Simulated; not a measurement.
**Pressure series in FeS2**

Base system: FeS$_{2}$ (space group Pnnm, No. 58; a = 4.439 Å, b = 5.409 Å, c = 3.390 Å; non-magnetic).

Cell and atoms are relaxed at each pressure.

Computed with PBE, PAW, 420 eV (spin-orbit coupling left out).

Notes on the quantities. enthalpy: H = E + PV relative to the base's energy.

| variant | volume per atom | enthalpy | smallest direct gap | width of the top valence band |
|---|---|---|---|---|
| base | 13.57 Å³ | – | 1.19 eV | 0.90 eV |
| pressure −2 GPa | 13.75 Å³ | -0.17 eV/atom | 1.16 eV | 0.87 eV |
| pressure −1 GPa | 13.66 Å³ | -0.08 eV/atom | 1.18 eV | 0.89 eV |
| pressure 3 GPa | 13.31 Å³ | +0.25 eV/atom | 1.23 eV | 0.95 eV |
| pressure 7 GPa | 13.00 Å³ | +0.58 eV/atom | 1.27 eV | 1.02 eV |
| pressure 15 GPa | 12.49 Å³ | +1.22 eV/atom | 1.35 eV | 1.14 eV |
| pressure 30 GPa | … | +2.35 eV/atom | 1.42 eV | 1.34 eV |
| pressure 50 GPa | 11.04 Å³ | +3.77 eV/atom | 1.43 eV | 1.34 eV |
| pressure 75 GPa | … | +5.44 eV/atom | 1.42 eV | 1.38 eV |
| pressure 100 GPa | 9.87 Å³ | +7.02 eV/atom | 1.40 eV | 1.54 eV |

What belongs in the blanks?


- pressure 30 GPa, volume per atom: 11.76 Å³
- pressure 75 GPa, volume per atom: 10.38 Å³

Load acts through the strain it causes; cell and atoms are relaxed under it. Whether these cells are dynamically stable was not tested. Competing high-pressure phases were not computed. Starting moments died away, wholly or in part, for the base; another magnetic solution may exist. The final runs are not spin-polarised.
